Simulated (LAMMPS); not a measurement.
Dislocation glide with the stress varied; first case: a periodic row of edge dislocations in Fe (bcc), 140 Å apart on the (-110) plane, under a shear stress of 50 MPa at 300 K (21696 atoms).

Computed with classical MD, pair style eam/fs, file VFe_mm.eam.fs, run in LAMMPS.

```
stress (MPa)        speed         drag
------------  -----------  -----------
50            209 ± 7 m/s  5.9e-5 Pa s
100           478 ± 5 m/s  5.2e-5 Pa s
200           964 ± 4 m/s  5.1e-5 Pa s
```

Drag is τ b / v. It does not grow with speed over these three rows.

The ± values are statistical; the model's systematic error is not in them.
